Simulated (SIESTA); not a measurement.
Input and output of a self-consistent single point for Li (P1, 4 atoms in the cell) (SIESTA).

Computed with SIESTA with GGA PBE, numerical atomic orbitals DZP, PseudoDojo PBE standard norm-conserving potentials (rewritten from UPF to PSML).

The change in words: atoms moved at random. Reference geometry:
```
Li
1.0
    3.08597     0.00000     0.00000
   -1.54299     2.67253     0.00000
    0.00000     0.00000    10.38989
Li
4
Direct
  0.00000   0.00000   0.00000
  0.00000   0.00000   0.50000
  0.33333   0.66667   0.25000
  0.66667   0.33333   0.75000
```

Reference input (self-consistent single point, DFT, GGA PBE, numerical atomic orbitals DZP, PseudoDojo PBE standard norm-conserving potentials (rewritten from UPF to PSML)): XC.functional = GGA; XC.authors = PBE; potentials = PseudoDojo PBE standard; PAO.BasisSize = DZP; PAO.EnergyShift = 0.01 Ry; MeshCutoff = 400 Ry; kgrid.MonkhorstPack = 16 16 5; OccupationFunction = FD; ElectronicTemperature = 1160.45 K; PAO.Polarization.NonPerturbative = true; MaxSCFIterations = 150; SCF.Mixer.Method = Broyden. This run's input differs from it in these lines:

```diff
@@ -17,6 +17,6 @@
 %block AtomicCoordinatesAndAtomicSpecies
-     0.000000000    0.000000000    0.000000000  1
-     0.000000000    0.000000000    0.500000000  1
-     0.333333000    0.666667000    0.250000000  1
-     0.666667000    0.333333000    0.750000000  1
+     0.003409000   -0.019098000    0.001101000  1
+    -0.000450000    0.005398000    0.498889000  1
+     0.314830000    0.663615000    0.250071000  1
+     0.682212000    0.350085000    0.749938000  1
 %endblock AtomicCoordinatesAndAtomicSpecies
```

The program printed (abridged):

```
        iscf     Eharris(eV)        E_KS(eV)     FreeEng(eV)     dDmax    Ef(eV) dHmax(eV)
   scf:    1     -776.410303     -783.373082     -783.433582  0.863201 -5.886213  0.605273
   scf:    2     -783.360101     -783.371331     -783.431794  0.003544 -5.889454  0.611095
   scf:    3     -783.375474     -783.375247     -783.435696  0.002117 -5.890499  0.272402
   scf:    4     -783.376121     -783.375695     -783.436039  0.005524 -5.898417  0.011108
   scf:    5     -783.375705     -783.375700     -783.436039  0.000224 -5.898786  0.000836
   scf:    6     -783.375700     -783.375700     -783.436039  0.000015 -5.898813  0.001064
   scf:    7     -783.375700     -783.375700     -783.436039  0.000015 -5.898833  0.001118
   scf:    8     -783.375700     -783.375700     -783.436039  0.000014 -5.898848  0.000904
SCF Convergence by DM+H criterion
max |DM_out - DM_in|         :     0.0000136009
max |H_out - H_in|      (eV) :     0.0009039549
SCF cycle converged after 8 iterations

Using DM_out to compute the final energy and forces

siesta: E_KS(eV) =             -783.3757

siesta: E_KS - E_eggbox =      -783.3757

siesta: Atomic forces (eV/Ang):
     1   -0.010569    0.013972   -0.014190
     2   -0.001077    0.000539    0.014398
     3    0.013546   -0.002511   -0.000134
     4   -0.001788   -0.012271    0.000005
   Tot    0.000112   -0.000270    0.000079
   Max    0.014398
   Res    0.009401    sqrt( Sum f_i^2 / 3N )
   Max    0.014398    constrained

Stress tensor Voigt[x,y,z,yz,xz,xy] (kbar):        2.92        2.21       10.82        0.00       -0.08        0.67
(Free)E + p*V (eV/cell)     -783.7204
   [... lines left out ...]
siesta: FreeEng =      -783.436039
   [... lines left out ...]
siesta:     0.001823    0.000418   -0.000048
siesta:     0.000418    0.001380    0.000001
siesta:    -0.000048    0.000001    0.006751

siesta: Cell volume =         85.689234 Ang**3

siesta: Pressure (static):
siesta:                Solid            Molecule  Units
siesta:          -0.00003614         -0.00003840  Ry/Bohr**3
siesta:          -0.00331794         -0.00352577  eV/Ang**3
siesta:          -5.31593262         -5.64891379  kBar
```

The run converged in 8 iterations. Against the reference run the free energy stays essentially unchanged (within 1 meV/atom), the pressure stays at -0.53 GPa and the largest force goes from 0.000 to 0.023 eV/Å.

The starting cell comes from a database of computed structures (which also holds hypothetical and non-ambient phases and stackings), without a prior relaxation at this level. Its lattice was rescaled by a random factor within 2.5 % of one. For this run, on top of that: atoms moved at random. Values carry the incompleteness of an atom-centred basis.
